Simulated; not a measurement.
SrTiO3 under load (space group P4/mmm), PBEsol, rigid bands. Condition of this run: biaxial strain xx = yy = +1.5 %, z clamped, atoms held on the ideal perovskite sites (no polar displacements or octahedral tilts, which real strained films can develop). Band gap 1.77 eV, N_c = 4.78e19 cm⁻³ and N_v = 2.27e20 cm⁻³ at 300 K, conductivity masses along x (a = (3.95, 0.00, 0.00) Å; b = (0.00, 3.95, 0.00) Å; c = (0.00, 0.00, 3.89) Å) of 0.559 mₑ (electrons) and 2.07 mₑ (holes). Take k_BT = 0.02585 eV.

Q: What built-in voltage has an abrupt junction with N_A = 1e17 and N_D = 1e18 cm⁻³, all dopants ionised?

A: V_bi = E_g/e − (k_BT/e) ln(N_c N_v/(N_A N_D)) = 1.77 − 0.02585 × 11.59 = 1.47 V, for the computed gap.

Q: Find the intrinsic carrier density and the intrinsic Fermi level.

A: n_i = √(N_c N_v) exp(−E_g/2k_BT) = 1.04e20 × exp(−34.23) = 1.4e5 cm⁻³. The level lies (k_BT/2) ln(N_v/N_c) = 20 meV from mid-gap (positive towards the conduction band). Each 0.1 eV added to the gap lowers n_i by a factor of 6.9.

Q: A film of it is 2 nm thick, with its normal along the direction named. Estimate the confinement energies in an infinite well.

A: ħ²π²/(2m t²) = 0.376 eV·nm²/(m/mₑ × t²) gives 168 meV for electrons and 45.4 meV for holes, so the gap would widen to about 1.98 eV. Finite barriers and nonparabolic bands lower this, and with several valleys or bands the heaviest mass along the normal sets the lowest level, not this average.

Rigid bands with the computed gap, which PBEsol puts well below the measured one of SrTiO3, so the real n_i is lower by many orders of magnitude and the real V_bi is higher; masses take one relaxation time for all states. Spin-orbit coupling is left out; where it splits the top of the valence band, N_v and the p-type Seebeck coefficient come out somewhat high without it.
